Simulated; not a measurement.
Take SnSe2 in the CdI2 type structure (space group P-3m1, No. 164; a = 3.7936 Å, c = 5.7438 Å, as relaxed with PBEsol-D3(BJ), which makes c clearly shorter than measured; layered, stacked along the Cartesian z axis) as the base.

Perturbation: the layers are restacked (one layer a cell, next layer shifted by a/√3 the other way, start R-3m; a/√3 is a third of the long diagonal of a hexagonal layer's cell, and shifts in brackets are in units of the in-plane vectors) and relaxed with the symmetry kept. This puts Se directly above Se across the gap between layers, a hypothetical, unfavourable stacking: the layer spacing grows from 5.74 to 6.63 Å.

Levels (PAW): PBEsol-D3(BJ) (420 eV, no spin-orbit coupling); r2SCAN (500 eV, spin-orbit coupling left out); HSE06 (420 eV, no SOC).

The restacked crystal at one geometry, relaxed with PBEsol-D3(BJ), under each level:

| level | band gap |
|---|---|
| PBEsol-D3(BJ) | 0.54 eV |
| r2SCAN | [?] |
| HSE06 | 1.20 eV |

### Question
Give the withheld r2SCAN results.

### Answer

- r2SCAN, band gap: 0.86 eV

Single points use the geometry relaxed with PBEsol-D3(BJ). HSE06 gaps are upper bounds (no full band path). Whether these cells are dynamically stable was not tested. All final runs are without spin polarisation.
